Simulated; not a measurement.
**Worked example: self-consistent single point of GaSb (R3m, 2 atoms in the cell) in the unnamed code**

Level of theory: PBEsol, default PAW files made with PBE (plane waves; the unnamed code).

Input as run:

Unnamed-code input:
```yaml
# GaSb
crystal:
  lattice:
    - [0.000000, 3.065250, 3.065250]
    - [3.065250, 0.000000, 3.065250]
    - [3.065250, 3.065250, 0.000000]
  atoms:
    - { symbol: Ga, position: [0.004709, 0.004709, 0.004709] }
    - { symbol: Sb, position: [0.250000, 0.250000, 0.250000] }
basis:
  ecutwfc: 420.0
kpoints:
  mp_grid: { grid: [7, 7, 7] }
hamiltonian:
  xc: pbesol
  pseudopotentials: { kind: paw }
scf:
  occupations: { method: fermi_dirac, width: 0.02 }
output:
  forces: true
  eigenvalues: true
  stress: true
```

Output, abridged:

```
WARN dft: RAYON_NUM_THREADS=1 ignored (pool sized by the plan → 1); use --threads N
Pseudopotentials: kind: paw
Pseudopotential: Ga, paw, valence charge 13
Pseudopotential: Sb, paw, valence charge 15
Crystal: 2 atoms, lattice volume = 57.601 Å³
Basis set: ecut = 420 eV, 1139 PW (Γ), exchange–correlation on 60×60×60 points (8 copies of the dense FFT grid, shifted against one another)
Bands: 18, of which v1, the nominal top of the filled ones, is band 14 counted from 1 (13 counted from 0)
Symmetry: 6 space group operations
Space group: R3m (ITA 160), of the structure as read, at distance tolerance 3.9e-5 Å
k-points: 44 of 343 (time reversal used)
PAW frozen core: Ga, regenerated for the run's functional, and the local potential with it
PAW frozen core: Sb, regenerated for the run's functional, and the local potential with it
Initial density: superposition of atomic densities (neutral atoms: chi_scale 0, normalization atom), corrected by the library's trained network
Initial wavefunctions: pseudopotential atomic-orbital guess
Eigensolver: davidson
Functional: x = pbesol(κ = 0.804, μ = 0.12345679012345678), c = pbesol(β = 0.046)
SCF iter   1: F=—  HF=-10151.511747 eV  |F-HF|=—  |Δ(HF+E_count)|=         —  Δρ=2.41e-3  dr2=4.36e-3  ethr=1.77e-3  ⟨swp⟩=6.1  Hψ=4091  notcnv=0
all-band conjugate gradients solve this SCF's bands
preconditioner: auto → none
SCF iter   2: F=—  HF=-10151.508812 eV  |F-HF|=—  |Δ(HF+E_count)|=   2.94e-3  Δρ=1.11e-3  dr2=5.26e-4  ethr=1.56e-5  ⟨swp⟩=2.0  Hψ=1705  notcnv=0
SCF iter   3: F=—  HF=-10151.508961 eV  |F-HF|=—  |Δ(HF+E_count)|=   1.49e-4  Δρ=2.78e-4  dr2=3.89e-5  ethr=1.88e-6  ⟨swp⟩=2.1  Hψ=1444  notcnv=0
SCF iter   4: F=—  HF=-10151.508963 eV  |F-HF|=—  |Δ(HF+E_count)|=   2.02e-6  Δρ=1.70e-4  dr2=1.09e-5  ethr=1.39e-7  ⟨swp⟩=2.9  Hψ=1385  notcnv=0
SCF iter   5: F=—  HF=-10151.508961 eV  |F-HF|=—  |Δ(HF+E_count)|=   1.57e-6  Δρ=3.54e-5  dr2=7.14e-7  ethr=3.91e-8  ⟨swp⟩=2.0  Hψ=1189  notcnv=0
SCF iter   6: F=-10151.508961 eV  HF=-10151.508961 eV  |F-HF|=1.46e-9  |Δ(HF+E_count)|=   3.21e-7  Δρ=7.00e-6  dr2=2.64e-8  ethr=3.57e-10  ⟨swp⟩=6.2  Hψ=3787  notcnv=0
SCF 1 converged in 6 iterations: F = -10151.508961 eV  dr2 = 2.64e-8
SCF converged after 6 iterations
Free energy (F): -10151.508961 eV
Harris-Foulkes:  -10151.508961 eV  (|F-HF|=1.46e-9)
Internal energy: -10151.508799 eV  (E = F + TS)
E sigma→0 (E₀):  -10151.508880 eV
Entropy (-TS):   -0.000162 eV (-0.081 meV/atom)
Fermi energy:    7.573862 eV
--- Per-component energies (eV) ---
  E_band       = -266.330200
  E_kinetic    = 323.443148
  E_local      = -3925.611550  (includes V_loc(G=0)·N_el)
  E_nonlocal   = 790.186940
  E_hartree    = 1803.214031
  E_xc         = -205.716017
  E_vxc        = -154.370696  (∫ρ·V_xc dr)
  E_paw        = -6449.656083  (= ΣΔE_a)
  E_vpaw       = -906.397072  (= ΣTr[D̂ρ^β])
  E_aug_tail   = -0.000122  (compensation charges beyond the density's cutoff)
  E_ewald      = -2488.563981
  E_core_change = 1.194835  (= ΣΔE_core)
  E_smearing   = -0.000162  (= −TS)
  E_closure    = -0.000000  (closes the sum)
  Σ components = -10151.508961   (vs F -10151.508961, Δ=0.00e0)
--- Forces (eV/Å), atoms counted from 1 ---
  atom   1  Ga    -0.23663207    -0.23663207    -0.23663207
  atom   2  Sb     0.23663178     0.23663178     0.23663178
  max |Σ_I F_I| component: 2.95e-7 eV/Å
--- Stress (GPa, compression-positive) ---
       -0.374147       0.587046       0.587046
        0.587046      -0.374147       0.587046
        0.587046       0.587046      -0.374147
  P = ⅓ Tr σ = -0.3741 GPa (-3.741 kbar)
  The stress holds the Pulay correction. Without it, at fixed plane waves, as pw.x and ABINIT print it: P = -0.4070 GPa
--- Band table (eV; the first three rows and the last of 44) ---
  k-point 0: bands = ["-21.2097", "-21.2002", "-21.2002", "-21.1821", "-21.1821", "-7.5090", "-7.5011", "-7.5011", "-7.4546", "-7.4546", "-3.9748", "7.3111", "7.4272", "7.5738", "7.5738", "10.1916", "10.1916", "10.3925"]
  k-point 1: bands = ["-21.2092", "-21.1999", "-21.1998", "-21.1821", "-21.1818", "-7.5102", "-7.5030", "-7.4990", "-7.4549", "-7.4548", "-3.7692", "5.1932", "7.0492", "7.2627", "8.4417", "10.5942", "10.7804", "11.0873"]
  k-point 2: bands = ["-21.2082", "-21.1993", "-21.1992", "-21.1819", "-21.1810", "-7.5208", "-7.4992", "-7.4949", "-7.4553", "-7.4548", "-3.1985", "2.9823", "6.5659", "6.7748", "8.0967", "11.0443", "11.3186", "13.1682"]
  k-point 43: bands = ["-21.2087", "-21.1969", "-21.1963", "-21.1823", "-21.1818", "-7.5368", "-7.4878", "-7.4864", "-7.4567", "-7.4557", "-2.1644", "1.0307", "5.0538", "6.1250", "9.0699", "11.1364", "11.8654", "14.4515"]
```

The run converged in 6 iterations.

The starting cell has typed, rounded lattice constants, without a prior relaxation at this level. Its lattice was rescaled by up to half a per cent. One atom was moved a little off its site on purpose. Spin-orbit coupling is off. The unnamed code's pressure includes its estimate of the finite-basis (Pulay) stress. The run gives no clean gap (levels at the Fermi energy touch, overlap or are partly filled at this smearing), which alone does not show that the compound is a metal.
